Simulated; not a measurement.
Checking a run of the unnamed code on InAs (F-43m, 2 atoms in the cell). The aim is a self-consistent single point with DFT, r2SCAN, plane waves, default PAW files made with PBE.

Cell that was meant: a = 4.3184 Å, b = 4.3184 Å, c = 4.3184 Å, α = 60.00°, β = 60.00°, γ = 60.00°.

Part of the input:

Unnamed-code input:
```yaml
  xc: r2scan
  pseudopotentials: { kind: paw }
scf:
  occupations: { method: cold, width: 1.0 }
output:
  forces: true
  eigenvalues: true
```

Log, with long lists cut:

```
WARN basis.ecutwfc = 500 eV, the default
WARN dft: RAYON_NUM_THREADS=1 ignored (pool sized by the plan → 1); use --threads N
   [... lines left out ...]
PAW frozen core: As, regenerated for the run's functional
Initial density: superposition of atomic densities (neutral atoms: chi_scale 0, normalization atom), corrected by the library's trained network
Initial wavefunctions: pseudopotential atomic-orbital guess
Eigensolver: davidson
Functional: x = r2scan, c = r2scan; τ floored in thin density (d = 2e-4 eV/Å³)
SCF iter   1: F=—  HF=-10476.340581 eV  |F-HF|=—  |Δ(HF+E_count)|=         —  Δρ=6.27e-3  dr2=1.36e-2  dr2_τ=8.43e-3  ethr=1.77e-3  ⟨swp⟩=5.0  Hψ=2553  notcnv=0
all-band conjugate gradients solve this SCF's bands
preconditioner: auto → none
SCF iter   2: F=—  HF=-10476.342812 eV  |F-HF|=—  |Δ(HF+E_count)|=   6.87e-3  S|Δr|=   7.33e-3  Δρ=1.78e-3  dr2=9.20e-4  dr2_τ=8.47e-5  ethr=4.85e-5  ⟨swp⟩=2.0  Hψ=1194  notcnv=0
   [... lines left out ...]
SCF iter  10: F=—  HF=-10477.176287 eV  |F-HF|=—  |Δ(HF+E_count)|=   1.19e-5  S|Δr|=    0.00e0  Δρ=7.74e-5  dr2=5.43e-6  dr2_τ=1.18e-7  ethr=7.95e-11  ⟨swp⟩=4.0  Hψ=1446  notcnv=0
SCF iter  11: F=—  HF=-10477.176286 eV  |F-HF|=—  |Δ(HF+E_count)|=   9.70e-7  S|Δr|=    0.00e0  Δρ=1.68e-5  dr2=1.28e-7  dr2_τ=3.09e-9  ethr=7.95e-11  ⟨swp⟩=3.0  Hψ=1215  notcnv=0
SCF iter  12: F=-10477.176286 eV  HF=-10477.176286 eV  |F-HF|=7.27e-9  |Δ(HF+E_count)|=   1.02e-7  S|Δr|=    0.00e0  Δρ=4.73e-6  dr2=1.50e-8  dr2_τ=1.76e-10  ethr=7.95e-11  ⟨swp⟩=5.9  Hψ=2336  notcnv=0
SCF 1 converged in 12 iterations: F = -10477.176286 eV  dr2 = 1.50e-8
Stability not checked (fill_not_monotonic)
Free energy (F): -10477.176286 eV
Internal energy: -10477.176286 eV  (E = F + TS)
E sigma→0 (E₀):  -10477.176286 eV
Fermi energy:    7.273512 eV
Smearing:        width narrowed from 1.0000 eV (input) to 9.40e-3 eV after iteration 6, whose occupations did not sum to the number of electrons (Fermi level …
--- Forces (eV/Å), atoms counted from 1 ---
  atom   1  In     0.00000000    -0.00000000     0.00000000
  atom   2  As    -0.00000000     0.00000000     0.00000000
--- Stress (GPa, compression-positive) ---
        0.034115       0.000000       0.000000
        0.000000       0.034115       0.000000
       -0.000000       0.000000       0.034115
  P = ⅓ Tr σ = 0.0341 GPa (0.341 kbar)
  The stress holds the Pulay correction. Without it, at fixed plane waves, as pw.x and ABINIT print it: P = 0.0193 GPa
```

Question: Can these results be used? Check the input.

Answer: The results can be used, though the input has a fault: a smearing width that is far too large. Kept to the end, a width of 1.0 eV could move electrons across the gap and leave a smearing term in the free energy and its derivatives. Here the unnamed code narrowed it to 9.40e-3 eV after iteration 6, and the final free and internal energies agree, so no smearing term is left. To fix the input, set a much smaller width. The run converged in 12 iterations, and against the sound input the free energy stays essentially unchanged (within 1 meV/atom) and the pressure moves little (0.05 to 0.03 GPa). What differs is the smearing left at the end: the sound input's 0.1 eV is still about as wide as the narrow gap on this mesh and leaves a slight smearing term, while the narrowed width leaves none. It cost iterations: the sound input took 6.

The sound input it was made from differs as follows (other fixes are possible):
```diff
-  occupations: { method: cold, width: 1.0 }
+  occupations: { method: cold, width: 0.1 }
```

With that input, the run converged in 6 iterations: free energy E − TS (on the zero of these files) -10477.1762 eV; pressure 0.05 GPa (DFT, r2SCAN, plane waves, default PAW files made with PBE).

On the sound input: the starting cell comes from a database of computed structures (which also holds hypothetical and non-ambient phases and stackings), without a prior relaxation at this level. The unnamed code's pressure includes its estimate of the finite-basis (Pulay) stress. A gap is left out here, as mesh or smearing make it unsure.
